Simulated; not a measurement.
Starting geometry of a relaxation of a model of amorphous In$_{9}$Ga$_{9}$Zn$_{9}$O$_{41}$Ta$_{2}$, as a machine-learned potential (CHGNet) left it. It is a model cell: composition and starting density were chosen by hand, and all elements were melted together.

```
Ga9In9Ta2Zn9O41
1.0
    9.60890     0.00000     0.00000
    0.00000     9.60890     0.00000
    0.00000     0.00000     9.60890
In Ga Zn O Ta
9 9 9 41 2
Direct
  0.45936   0.62752   0.32701
  0.35429   0.26550   0.19335
  0.76763   0.38574   0.99748
  0.11338   0.49995   0.28506
  0.52683   0.11947   0.81812
  0.22938   0.61166   0.59733
  0.69425   0.32518   0.39206
  0.04734   0.59724   0.90950
  0.40276   0.91694   0.10749
  0.97322   0.82726   0.72216
  0.39210   0.51085   0.98542
  0.79885   0.64801   0.39155
  0.56905   0.49542   0.68731
  0.36648   0.32506   0.55161
  0.91201   0.45686   0.63416
  0.97083   0.16324   0.21478
  0.55750   0.81400   0.61653
  0.89195   0.14974   0.77807
  0.70452   0.07181   0.09257
  0.91430   0.79354   0.15184
  0.51475   0.03612   0.38523
  0.09234   0.21531   0.51358
  0.22900   0.21591   0.85497
  0.08601   0.97905   0.99610
  0.29796   0.98746   0.61918
  0.82669   0.96737   0.47639
  0.31222   0.79199   0.84728
  0.12686   0.28353   0.20795
  0.19169   0.40552   0.48669
  0.43467   0.52853   0.53873
  0.61936   0.92927   0.94976
  0.93540   0.80637   0.35596
  0.25042   0.18588   0.64756
  0.65717   0.52896   0.31444
  0.02093   0.61546   0.12216
  0.01790   0.62592   0.67053
  0.34282   0.01440   0.89787
  0.90139   0.00546   0.11331
  0.72793   0.18963   0.89250
  0.91173   0.43745   0.84710
  0.01436   0.07310   0.38376
  0.10611   0.81865   0.86991
  0.70927   0.10851   0.39301
  0.43655   0.72090   0.99784
  0.46168   0.26859   0.39085
  0.26016   0.55960   0.84087
  0.59739   0.51310   0.95913
  0.52285   0.00603   0.62485
  0.93263   0.26202   0.62588
  0.36426   0.30973   0.97654
  0.50809   0.10351   0.15997
  0.84281   0.73784   0.86640
  0.04345   0.14996   0.89818
  0.92915   0.50438   0.41947
  0.10680   0.88217   0.57691
  0.29185   0.00898   0.40912
  0.35880   0.78852   0.64649
  0.70453   0.78255   0.49688
  0.34174   0.49935   0.18458
  0.48359   0.83779   0.29681
  0.59100   0.67669   0.74980
  0.18035   0.91275   0.16872
  0.81141   0.27852   0.18177
  0.48782   0.32013   0.71275
  0.72584   0.72220   0.12999
  0.85754   0.97848   0.68817
  0.21522   0.69392   0.38051
  0.72357   0.44826   0.58745
  0.13985   0.88831   0.37365
  0.66092   0.73419   0.94939
```

Method: PBE, scalar-relativistic without spin-orbit coupling (plane waves to 420 eV, PAW). Sampling: the zone centre alone; Fermi-Dirac width 0.02 eV; no spin polarisation. The cell may change its volume and shape.

Neighbours within In-In 3.12 Å, In-Ga 2.90 Å, In-Zn 2.90 Å, In-O 2.70 Å, In-Ta 3.12 Å, Ga-Ga 2.68 Å, Ga-Zn 2.68 Å, Ga-O 2.30 Å, Ga-Ta 2.90 Å, Zn-Zn 2.68 Å, Zn-O 2.48 Å, Zn-Ta 2.90 Å, O-O 1.58 Å, O-Ta 2.60 Å, Ta-Ta 3.12 Å count as bonded. Two cations that share two anions don't count as bonded, nor two that share one unless they lie closer than In-In 3.04 Å, In-Ga 2.82 Å, In-Zn 2.82 Å, In-Ta 3.04 Å, Ga-Ga 2.61 Å, Ga-Zn 2.61 Å, Ga-Ta 2.82 Å, Zn-Zn 2.61 Å, Zn-Ta 2.82 Å, Ta-Ta 3.04 Å.

Question: What does the relaxation do?

Answer: The energy falls by 14 meV/atom in 22 steps, and the largest force component goes from 0.34 to 0.011 eV/Å. The run converged. The volume changes by -0.4 %, to 883.9 Å³ (the energy change holds a step of up to some meV/atom where a fresh plane-wave basis is taken at the new cell). Stress components of up to 0.0 GPa stay. Mean coordination at one set of cut-offs (metal atoms count anions alone where O, N, F or Cl are present): In 5.33 to 5.44, Ga 4.44 to 4.56, Zn 4.67 to 4.44, O 3.46 to 3.46, Ta 6.00 to 6.00.

Question: How do the atoms move (Å, apart from the cell's own change and a common shift)?

Answer: 
| atom | dx | dy | dz |
|---|---|---|---|
| O65 | 0.13 | -0.79 | -0.43 |
| O68 | 0.12 | 0.58 | 0.13 |
| O47 | -0.08 | -0.11 | -0.48 |
| Ga12 | -0.01 | -0.10 | 0.44 |
| O54 | -0.16 | -0.33 | -0.13 |
| Zn20 | -0.20 | -0.31 | 0.13 |
| Zn26 | -0.07 | 0.28 | 0.27 |
| Ga15 | -0.09 | 0.01 | 0.37 |
| O32 | 0.08 | -0.34 | -0.02 |
| O31 | 0.16 | -0.10 | 0.29 |
| O60 | 0.21 | 0.01 | -0.23 |
| In3 | -0.03 | 0.25 | 0.17 |
| O61 | -0.14 | 0.26 | 0.04 |
| O48 | 0.07 | 0.21 | 0.18 |
| In5 | -0.07 | 0.26 | 0.09 |
| Zn21 | 0.02 | 0.05 | -0.25 |
| O38 | -0.06 | -0.18 | 0.15 |
| O64 | 0.08 | 0.01 | -0.21 |
| Ga17 | 0.00 | 0.22 | 0.03 |
| O58 | 0.02 | 0.21 | 0.06 |
| Zn24 | -0.12 | -0.13 | 0.11 |
| In7 | 0.13 | 0.08 | -0.14 |
| O34 | -0.01 | 0.12 | 0.16 |
| O52 | 0.00 | -0.03 | -0.19 |
| Ga18 | -0.03 | 0.04 | 0.17 |
| O49 | -0.12 | 0.03 | 0.13 |
| O40 | 0.06 | -0.05 | 0.16 |
| O56 | 0.10 | -0.14 | -0.03 |
| Ta70 | 0.01 | -0.05 | -0.16 |
| Ga13 | -0.04 | 0.13 | 0.09 |
| Zn25 | 0.07 | 0.10 | -0.11 |
| O39 | -0.05 | 0.11 | 0.10 |
| O59 | 0.11 | -0.04 | -0.09 |
| O55 | -0.10 | -0.02 | -0.10 |
| Zn22 | -0.10 | 0.07 | 0.07 |
| O53 | -0.04 | -0.10 | 0.09 |
| O35 | 0.06 | -0.11 | -0.05 |
| Zn27 | 0.10 | 0.04 | -0.08 |
| In8 | 0.13 | 0.02 | 0.02 |
| Ga16 | -0.05 | -0.10 | 0.07 |
| O57 | -0.04 | 0.10 | -0.07 |
| O50 | -0.02 | -0.09 | -0.09 |
| Zn19 | 0.05 | 0.10 | -0.06 |
| Zn23 | -0.05 | -0.11 | -0.03 |
| O37 | 0.07 | -0.07 | 0.07 |
| O62 | -0.02 | 0.10 | 0.06 |
| O66 | 0.03 | 0.04 | 0.09 |
| In4 | -0.10 | -0.03 | 0.01 |
| Ga14 | 0.05 | 0.01 | -0.09 |
| O63 | -0.05 | -0.06 | -0.07 |
| In6 | 0.02 | 0.00 | -0.10 |
| O67 | 0.06 | -0.06 | -0.05 |
| O36 | 0.08 | -0.06 | -0.02 |
| Ga11 | -0.03 | -0.03 | -0.09 |
| O41 | -0.06 | -0.01 | 0.08 |
| O51 | -0.04 | 0.08 | -0.04 |
| O30 | 0.03 | 0.08 | 0.03 |
| O29 | 0.02 | -0.03 | -0.08 |
| O46 | 0.05 | -0.04 | -0.06 |
| O45 | 0.01 | 0.01 | -0.08 |
| O33 | -0.07 | 0.03 | 0.00 |
| Ta69 | -0.06 | -0.04 | -0.01 |
| O43 | 0.01 | 0.06 | 0.03 |
| O44 | -0.03 | -0.04 | -0.04 |
| O42 | 0.03 | 0.03 | -0.05 |
| In9 | 0.00 | -0.04 | -0.05 |
| O28 | -0.02 | -0.05 | -0.02 |
| In2 | -0.04 | 0.00 | -0.03 |
| In1 | -0.02 | 0.02 | -0.03 |
| Ga10 | 0.04 | 0.00 | -0.02 |
